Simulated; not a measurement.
Structure of amorphous Si64H8 on silicon (111) (periodic cell): Atoms 1 to 64 are the crystal's; the lateral cell is the crystal's, and c was relaxed.

```
HSi16
1.0
    7.73575     0.00000     0.00000
    0.00000    13.39871     0.00000
    0.00000     0.00000    26.12687
Si H
128 8
Direct
  0.26656   0.11291   0.01612
  0.98917   0.34914   0.01445
  0.25791   0.59852   0.01386
  0.99060   0.85740   0.01128
  0.75730   0.10477   0.00577
  0.49967   0.35414   0.01839
  0.76109   0.60490   0.01988
  0.48215   0.85599   0.01357
  0.00656   0.02504   0.03993
  0.24486   0.27480   0.04792
  0.00779   0.51486   0.04534
  0.23695   0.76806   0.04161
  0.51171   0.02224   0.04290
  0.74525   0.26433   0.04596
  0.50751   0.52021   0.04671
  0.74183   0.77584   0.04291
  0.00121   0.02045   0.13238
  0.24617   0.27007   0.13786
  0.00101   0.51609   0.13595
  0.24214   0.76850   0.13219
  0.50246   0.01950   0.13428
  0.74425   0.26423   0.13612
  0.50083   0.51874   0.13670
  0.74441   0.77226   0.13347
  0.99680   0.18398   0.16632
  0.25118   0.43503   0.16738
  0.99353   0.68512   0.16231
  0.24952   0.93516   0.16307
  0.49493   0.18357   0.16754
  0.74906   0.43131   0.16509
  0.49490   0.68780   0.16243
  0.75159   0.93737   0.16579
  0.99693   0.18222   0.25707
  0.25053   0.43142   0.25721
  0.99584   0.68295   0.25223
  0.24804   0.93358   0.25481
  0.49729   0.18165   0.25852
  0.74677   0.42961   0.25557
  0.49553   0.68569   0.25223
  0.74898   0.93415   0.25771
  0.24609   0.09867   0.28787
  0.99846   0.34898   0.28672
  0.24776   0.60028   0.28085
  0.00022   0.84712   0.28496
  0.74850   0.10004   0.28982
  0.49836   0.34751   0.28948
  0.74404   0.59895   0.27972
  0.49581   0.84934   0.28650
  0.24254   0.09673   0.37930
  0.99760   0.34804   0.37724
  0.25054   0.59737   0.36949
  0.00373   0.84196   0.37587
  0.74741   0.09874   0.38194
  0.49616   0.34678   0.38133
  0.74092   0.59348   0.36869
  0.48946   0.84608   0.37874
  0.99519   0.00651   0.40774
  0.24137   0.26360   0.41150
  0.99614   0.51944   0.39902
  0.24621   0.75408   0.40982
  0.49438   0.01358   0.40612
  0.75196   0.26836   0.41225
  0.49513   0.51650   0.40515
  0.74586   0.75872   0.39787
  0.54518   0.48343   0.69770
  0.65127   0.11513   0.65999
  0.45510   0.87207   0.92385
  0.99282   0.95080   0.63618
  0.24713   0.02314   0.67861
  0.20193   0.27529   0.50281
  0.52481   0.81982   0.68175
  0.22620   0.47338   0.86155
  0.01837   0.69135   0.89628
  0.19372   0.93052   0.88303
  0.72629   0.76905   0.56594
  0.31368   0.32454   0.74213
  0.92389   0.67009   0.68420
  0.76603   0.44701   0.88808
  0.47098   0.85299   0.59367
  0.44574   0.02438   0.61119
  0.26455   0.60343   0.92292
  0.61289   0.71226   0.80846
  0.43510   0.64993   0.68233
  0.72129   0.64613   0.50221
  0.51900   0.18619   0.86605
  0.99548   0.56714   0.48603
  0.95382   0.48551   0.82033
  0.15647   0.87805   0.79712
  0.11029   0.18408   0.67652
  0.25151   0.66897   0.49131
  0.17476   0.30881   0.88812
  0.80002   0.37597   0.68951
  0.10708   0.35860   0.67694
  0.60264   0.34832   0.83405
  0.63221   0.88996   0.80579
  0.11056   0.70745   0.80849
  0.39432   0.92371   0.74500
  0.04259   0.99531   0.49667
  0.30837   0.17685   0.93251
  0.90806   0.31147   0.92863
  0.88497   0.92426   0.76242
  0.76009   0.08062   0.74446
  0.17698   0.63326   0.63411
  0.84576   0.34463   0.77833
  0.09877   0.09538   0.88378
  0.78401   0.59877   0.93031
  0.47666   0.54741   0.49473
  0.98267   0.19470   0.75790
  0.49033   0.70733   0.89206
  0.91717   0.11930   0.61797
  0.53503   0.27734   0.67877
  0.83556   0.83907   0.68745
  0.17059   0.45976   0.60607
  0.01421   0.41057   0.52909
  0.79008   0.12112   0.91158
  0.95465   0.85390   0.92143
  0.98630   0.86517   0.55809
  0.73644   0.46202   0.60756
  0.45441   0.40088   0.61860
  0.22319   0.75739   0.56802
  0.41901   0.46019   0.79001
  0.36776   0.63335   0.77326
  0.87091   0.63066   0.77298
  0.70543   0.63246   0.62590
  0.98751   0.15660   0.53132
  0.70481   0.94633   0.89074
  0.79682   0.28416   0.50330
  0.22022   0.20036   0.81598
  0.37319   0.27399   0.52992
  0.61706   0.10035   0.78320
  0.75121   0.75154   0.45812
  0.39869   0.09395   0.56830
  0.49861   0.35715   0.96067
  0.23805   0.99025   0.49898
  0.62758   0.28662   0.53106
  0.63833   0.68970   0.93478
```

All values below come from PBE, scalar-relativistic without spin-orbit coupling (plane waves to 420 eV, PAW).

The film was packed at random, melted and quenched on the CHGNet potential while the crystal's atoms were held, annealed with the faces free, and all was then relaxed with DFT. The hot cell started wider than the set density and was brought back towards it in steps. It is the lowest in DFT energy of 4 quenches. It is a model cell: composition and starting density were chosen by hand. No dispersion term was used.

Cut-offs for bonds: Si-Si 2.66 Å, Si-H 1.76 Å, H-H 0.90 Å.

Task: Which bonds join crystal and film, and how many per nm² of interface (two interfaces a cell)?

Result: Si-Si: 13 (6.3 per nm²), Si-H: 2 (1.0 per nm²).

Task: Give the coordination and bond lengths of the film's atoms.

Result: 
```json
{
 "Mean coordination of Si": "3.97 (5 with 3, 56 with 4, 3 with 5)",
 "Mean coordination of H": "1.12 (7 with 1, 1 with 2)",
 "Mean Si-Si bond": "2.390 Å (spread 0.059 Å)",
 "Mean Si-H bond": "1.546 Å (spread 0.062 Å)",
 "Bond angle at Si": "mean 108.4°, spread 15.3°"
}
```
